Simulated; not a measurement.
The reference is CdSe in the wurtzite structure (space group P6_3mc, No. 186; a = 4.302 Å, c = 7.021 Å). Axes: x lies along a and z along c of the hexagonal cell.

Level of theory: PBEsol, scalar-relativistic without spin-orbit coupling, earlier PAW set.

Modification: a pure shear with ε_xy = ε_yx = -0.0292, atoms relaxed at fixed cell.

**Question.** Predict the stress tensor and what it implies for the stiffness.

**Answer.** Stress of the strained cell less that of the base (GPa, compression positive):
```
  -0.10    0.83    0.00
   0.83    0.03    0.00
   0.00    0.00   -0.07
```

Then −Δσ/γ with γ = 2ε = -0.0584 gives secant stiffness values (nonlinear terms included at this strain): C66 ≈ 14 GPa.

As a check, the harmonic strain energy −½ V₀ Δσ:ε is 4.2 meV/atom; the computed energy rise is 4.3 meV/atom.

No phonon test of stability was made.
